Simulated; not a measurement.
The reference is TaC in the rock salt structure (space group Fm-3m, No. 225; a = 4.462 Å). Axes: x, y, z lie along the cube axes.

Computed with r2SCAN, no spin-orbit coupling.

For the base:

- Pressure = 0.0 GPa
- Shortest interatomic distance = 2.231 Å

Now apply this change: uniaxial strain ε_yy = −2.99 %, all other strain components held at zero, atoms relaxed at fixed cell.

### Question
Predict the new energy relative to the base.

### Answer
The energy rises by 25 meV/atom.

### Question
Estimate the effect on the pressure.

### Answer
The pressure (mean of the normal stresses, compression positive) goes from zero to 11.6 GPa.

### Question
What does the calculation give for the shortest interatomic distance after the change?

### Answer
The shortest interatomic distance falls by 0.067 Å, from 2.231 Å to 2.164 Å.

Without a gap, meshes like the base's 18×18×18 leave anisotropic stresses uncertain by several tenths of a GPa, and small strain energies with them. No phonon test of stability was made. All final runs are without spin polarisation. An odd electron count without spin: TaC.
